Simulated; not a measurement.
**Effective masses and thermopower of AlN under load (space group F-43m)**

Consider the following.

```xyz
2
Lattice="0.0000 2.1106 2.1106 2.1106 0.0000 2.1106 2.1106 2.1106 0.0000" Properties=species:S:1:pos:R:3 pbc="T T T"
Al     0.0000     0.0000     0.0000
N      1.0553     1.0553     1.0553
```

Calculation: r2SCAN with spin-orbit coupling, rigid bands (plane waves, PAW). Condition of this run: hydrostatic pressure of 27 GPa (compression positive) (the target of the relaxation). How the cell was made: cell and atoms relaxed with PBEsol, then loaded as said.

```
Property                                                                                                                                                       Value
---------------------------------------------------------------------------------------------------------------------------------------  ---------------------------
band gap                                                                                                                                                     4.01 eV
electron conductivity mass (300 K, dilute)                                                                                                                   0.37 mₑ
hole conductivity mass (300 K, dilute)                                                                                                                       1.41 mₑ
effective density of states N_c (300 K)                                                                                                                  1.7e19 cm⁻³
effective density of states N_v (300 K)                                                                                                                  6.4e20 cm⁻³
density-of-states mass, electrons                                                                                                                            0.77 mₑ
density-of-states mass, holes                                                                                                                                 8.6 mₑ
Seebeck coefficient, n-type 1e19 cm⁻³, 300 K                                                                                                               -267 μV/K
best n-type power factor at 300 K for τ = 10 fs (best axis; densities from 1e16 to 1e21 cm⁻³ tried, whether or not they can be reached)  7.6 μW/(cm·K²) at 1e20 cm⁻³
Seebeck coefficient, p-type 1e19 cm⁻³, 300 K                                                                                                                553 μV/K
```

Rigid bands; masses and Seebeck coefficients take one relaxation time τ for all states and one kind of carrier; polarons and phonon drag are left out. Geometry: cell and atoms relaxed with PBEsol.

AlN under load (space group F-43m) is not the form stable at room temperature and pressure; it is a metastable, high-pressure, high- or low-temperature or hypothetical form.
